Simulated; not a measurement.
Cell of (GaAs)6/(InAs)6 zinc blende (001) superlattice on InAs -1.0%, with its geometry taken from a PBE run:

```yaml
crystal:
  lattice:
    - [4.33397, 0.00000, 0.00000]
    - [0.00000, 4.33397, 0.00000]
    - [0.00000, 0.00000, 34.94222]
  atoms:
    - { symbol: Ga, position: [0.00000, 0.00000, 0.00154] }
    - { symbol: As, position: [0.50000, 0.00000, 0.04030] }
    - { symbol: Ga, position: [0.50000, 0.50000, 0.07898] }
    - { symbol: As, position: [0.00000, 0.50000, 0.11769] }
    - { symbol: Ga, position: [0.00000, 0.00000, 0.15636] }
    - { symbol: As, position: [0.50000, 0.00000, 0.19504] }
    - { symbol: Ga, position: [0.50000, 0.50000, 0.23371] }
    - { symbol: As, position: [0.00000, 0.50000, 0.27239] }
    - { symbol: Ga, position: [0.00000, 0.00000, 0.31109] }
    - { symbol: As, position: [0.50000, 0.00000, 0.34977] }
    - { symbol: Ga, position: [0.50000, 0.50000, 0.38853] }
    - { symbol: As, position: [0.00000, 0.50000, 0.42694] }
    - { symbol: In, position: [0.00000, 0.00000, 0.47181] }
    - { symbol: As, position: [0.50000, 0.00000, 0.51640] }
    - { symbol: In, position: [0.50000, 0.50000, 0.56105] }
    - { symbol: As, position: [0.00000, 0.50000, 0.60570] }
    - { symbol: In, position: [0.00000, 0.00000, 0.65037] }
    - { symbol: As, position: [0.50000, 0.00000, 0.69504] }
    - { symbol: In, position: [0.50000, 0.50000, 0.73970] }
    - { symbol: As, position: [0.00000, 0.50000, 0.78437] }
    - { symbol: In, position: [0.00000, 0.00000, 0.82902] }
    - { symbol: As, position: [0.50000, 0.00000, 0.87367] }
    - { symbol: In, position: [0.50000, 0.50000, 0.91826] }
    - { symbol: As, position: [0.00000, 0.50000, 0.96313] }
```

Calculation: r2SCAN (plane waves to 500 eV, PAW). Spin–orbit coupling is left out. Its k-point mesh 7×7×1, Fermi–Dirac width 0.01 eV.

### Question
Give the plane-averaged electrostatic potential energy of an electron along the normal (the smooth PAW potential, whose peaks and dips at the atomic planes depend on the PAW set and aren't those of the true potential), about its mean over the cell.

### Answer
(z (Å), V (eV)): (0.000, 0.02); (0.409, -0.06); (0.819, -0.17); (1.228, 1.43); (1.501, 1.62); (1.911, 0.13); (2.320, -0.19); (2.730, 0.01); (3.139, -0.10); (3.549, -0.10); (3.958, 1.50); (4.368, 1.18); (4.641, 0.02); (5.050, -0.15); (5.460, 0.01); (5.869, -0.14); (6.279, -0.01); (6.688, 1.56); (7.098, 1.08); (7.371, -0.08); (7.780, -0.11); (8.190, 0.01); (8.599, -0.18); (9.009, 0.10); (9.418, 1.61); (9.827, 0.98); (10.100, -0.16); (10.510, -0.08); (10.919, 0.01); (11.329, -0.22); (11.738, 0.21); (12.148, 1.65); (12.557, 0.88); (12.967, -0.38); (13.240, -0.04); (13.649, 0.02); (14.059, -0.27); (14.468, 0.40); (14.878, 1.81); (15.287, 1.01); (15.697, -0.20); (15.970, -1.13); (16.379, -2.47); (16.789, -2.01); (17.198, -0.41); (17.608, 0.85); (18.017, 1.98); (18.427, 1.05); (18.836, -0.24); (19.109, -1.22); (19.519, -2.48); (19.928, -1.94); (20.337, -0.34); (20.747, 0.92); (21.156, 1.98); (21.566, 0.98); (21.839, 0.10); (22.248, -1.29); (22.658, -2.50); (23.067, -1.87); (23.477, -0.28); (23.886, 0.99); (24.296, 1.99); (24.705, 0.92); (24.978, 0.05); (25.388, -1.37); (25.797, -2.51); (26.207, -1.80); (26.616, -0.23); (27.026, 1.05); (27.435, 1.98); (27.708, 1.35); (28.118, 0.00); (28.527, -1.46); (28.937, -2.52); (29.346, -1.73); (29.755, -0.19); (30.165, 1.12); (30.438, 1.92); (30.847, 1.27); (31.257, -0.07); (31.666, -1.55); (32.076, -2.53); (32.485, -1.65); (32.895, -0.15); (33.304, 1.08); (33.577, 1.80); (33.987, 0.95); (34.396, -0.39); (34.806, 0.01)
